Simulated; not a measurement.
HfC, response to strain

The reference is HfC in the rock salt structure (space group Fm-3m, No. 225; a = 4.607 Å; relaxed with 0.1 eV smearing). Axes: x, y, z lie along the cube axes.

Strains are applied to the cell and any free atomic positions relax; under biaxial strain the out-of-plane vector relaxes too.

Calculations: Kohn–Sham DFT with the PBEsol functional, run with PAW and 420 eV plane waves, without spin-orbit coupling.

Candidates:
(a) biaxial strain −0.83 %, plane normal [111], relaxed out of plane
(b) biaxial strain +0.83 %, plane normal [111], relaxed out of plane
(c) biaxial strain +1.67 %, plane normal [111], relaxed out of plane
(d) biaxial strain +2.50 %, plane normal [111], relaxed out of plane
(e) biaxial strain −1.25 %, plane normal [111], relaxed out of plane

Task: Order them by out-of-plane strain, highest first.

Result: (e) biaxial strain −1.25 %, plane normal [111], relaxed out of plane (+0.69 %), (a) biaxial strain −0.83 %, plane normal [111], relaxed out of plane (+0.46 %), (b) biaxial strain +0.83 %, plane normal [111], relaxed out of plane (-0.45 %), (c) biaxial strain +1.67 %, plane normal [111], relaxed out of plane (-0.92 %), (d) biaxial strain +2.50 %, plane normal [111], relaxed out of plane (-1.37 %)

Whether these cells are dynamically stable was not tested. The final runs are not spin-polarised.
